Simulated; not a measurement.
TiB2: B → Si

Take TiB₂ (space group P6/mmm, No. 191; a = 3.025 Å, c = 3.224 Å) as the base.

It is then changed as follows: Si takes the place of B on all its sites, then cell and atoms are relaxed.

Level of theory: r2SCAN (PAW; 500 eV plane waves; scalar-relativistic without spin-orbit coupling), earlier PAW set. Settings: 14×14×14 k-points, 0.05 eV Fermi–Dirac smearing, for the changed cell.

* **Density**: 3.91 g/cm³ (base 4.52 g/cm³)
* **c/a ratio**: 0.813 (base 1.066)
* **Band gap**: zero (base zero)

Final structure:

```yaml
crystal:
  lattice:
    - [3.97207, 0.00000, 0.00000]
    - [-1.98604, 3.43992, 0.00000]
    - [0.00000, 0.00000, 3.23024]
  atoms:
    - { symbol: Ti, position: [0.00000, 0.00000, 0.00000] }
    - { symbol: Si, position: [0.33333, 0.66667, 0.50000] }
    - { symbol: Si, position: [0.66667, 0.33333, 0.50000] }
```

Cost of the whole job for the changed cell (relaxation, final SCF and bands): roughly 5 core-minutes.

Stability against distortions was not tested. As relaxed here, TiSi2 is a hypothetical phase, not in the database extracts checked. The final runs are not spin-polarised. TiSi2 kept the parent's space group (P6/mmm) and atomic sites on relaxing, but its cell changed shape markedly. TiSi2 has a high density of states at the Fermi level and may be magnetic at this level.
